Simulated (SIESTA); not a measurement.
# A short convergence ladder for PtSe₂ (P-3m1, 3 atoms in the cell)

```
PtSe2
1.0
    1.85940    -3.22058     0.00000
    1.85940     3.22058     0.00000
    0.00000     0.00000     5.06476
Pt Se
1 2
Direct
  0.00000   0.00000   0.00000
  0.33333   0.66667   0.25500
  0.66667   0.33333   0.74500
```

Base method: SIESTA with GGA PBE, numerical atomic orbitals DZP, PseudoDojo PBE standard norm-conserving potentials (rewritten from UPF to PSML).

Base settings: XC.functional = GGA; XC.authors = PBE; potentials = PseudoDojo PBE standard; PAO.BasisSize = DZP; PAO.EnergyShift = 0.01 Ry; MeshCutoff = 300 Ry; kgrid.MonkhorstPack = 4 4 2; OccupationFunction = FD; ElectronicTemperature = 10 meV; MaxSCFIterations = 150.

Core times come from one kind of shared machine, to one figure; runs under 30 s give none.

**The force threshold of a relaxation**

On PtSe₂ (P3m1, 3 atoms in the cell): one atom moved by 0.15 angstrom.

In this ladder: MD.TypeOfRun = FIRE; MD.Steps = 40.

The mesh stays at the base's, so the ladder's end is converged at best in this setting alone.

Only quantities that move along the ladder and can be compared are tabulated.

```csv
MD.MaxForceTol,free energy less the last step's (meV/atom),largest force left (eV/Å),relaxation steps,core time / last (rough)
0.2 eV/Ang,0.27,0.1083,6,0.4
0.1 eV/Ang,0.11,0.0926,9,0.4
0.05 eV/Ang,0.03,0.0493,12,0.3
0.03 eV/Ang,0.01,0.0195,14,0.7
0.02 eV/Ang,0.01,0.0195,14,0.6
0.01 eV/Ang,0.00,0.0096,25,0.9
0.005 eV/Ang,0.00,0.0049,29,1
```

Coarsest MD.MaxForceTol that holds the free energy within 0.2 meV/atom of the last step, with all finer ones: 0.1 eV/Ang, at about 0.4 of the last step's time; the step before is off by 0.27 meV/atom.

Coarsest MD.MaxForceTol that holds the largest force left within 0.01 eV/Å of the last step, with all finer ones: 0.01 eV/Ang; the step before is off by 0.015 eV/Å.

On the base run: the starting cell has typed, rounded lattice constants, without a prior relaxation at this level. Its lattice was rescaled by up to half a per cent. Spin polarisation is off. Values carry the incompleteness of an atom-centred basis. In the base run, with a pressure of about 10 GPa the cell is away from its equilibrium volume at this level. Without a gap this mesh is coarse (it stands for a supercell whose shortest vector is 10 Å).

Left out of this page: 2 runs of the series failed or unconverged.
